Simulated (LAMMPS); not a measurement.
Consider a symmetric tilt boundary about [11-2] in Cu (fcc), boundary plane (4-21) of one grain on (-241) of the other (0 K).

Model: classical force field (static), pair style eam, the elements' _u3.eam files (universal-3 set of Foiles, Baskes and Daw), run in LAMMPS.

```
Item                                                                                                                 Result
-------------------------------------------------------------------------------------------------  ------------------------
boundary energy (lowest found)                                                                                   0.546 J/m²
excess volume                                                                                                        0.09 Å
Σ                                                                                                                         7
rotation about the axis                                                                                             135.6 °
disorientation (full cubic symmetry)                                                                                38.21 °
largest excess energy of an atom                                                                                    0.19 eV
lattice constant at 0 K                                                                                             3.615 Å
strongest segregation energy of Ni (against a site inside a grain; negative favours the boundary)                   0.00 eV
share of sites within 7 Å that bind Ni by over 0.05 eV                                                                  0 %
cost                                                                                               roughly 2.8 core-minutes
```

Potential: the _u3.eam files of the LAMMPS distribution; the Cu file's header cites Foiles et al, Phys Rev B, 33, 7983 (1986).
